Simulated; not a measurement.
Cost and result by functional for the adsorption energy of H on the 1x1 (100) surface of rock-salt TiC (cut with top plane C + Ti), one in a 2x2 cell, started at the site 'bridge C-Ti (span 2.2 Å)', in the program (plane waves, PAW). Single points on the PBE structure, on one kind of machine; costs are rough ratios of the slab run's core time (references not counted) to the cheapest single point. r2SCAN's cost holds its higher cutoff (500 against 420 eV). Differences are taken against r2SCAN for comparison alone: no measured value is at hand, so the table doesn't rank accuracy.

Host crystal: rock-salt TiC, a metal or without a clear band gap (PBE).

Model: 33-atom slab, 6.6 Å thick at the start under the adsorbate (thin: gaps and levels are the slab's own), 5x5x1 mesh, Fermi-Dirac 0.1 eV, dipole correction, 16 atoms held, the rest relaxed; symmetry of the start imposed; no spin, no spin-orbit, no U, no dispersion correction. At the end it is bonded to C. In PBE it is, or lies within 0.03 eV of, the lowest of the starts that converged. These notes are the PBE run's. Adsorption energies are against ½ H2(g). A negative adsorption energy means that the adsorbate is more stable on the surface than in its reference.

```csv
functional,relative cost,adsorption energy (eV),less r2SCAN (eV)
RPBE,1,-0.32,0.19
r2SCAN,2,-0.51,0.00
PBE (the relaxed run's value),–,-0.47,0.04
```

The values span 0.19 eV, while the single points' costs differ by a factor of roughly 2. Differences are of unrounded values.

The program is an electronic-structure code.
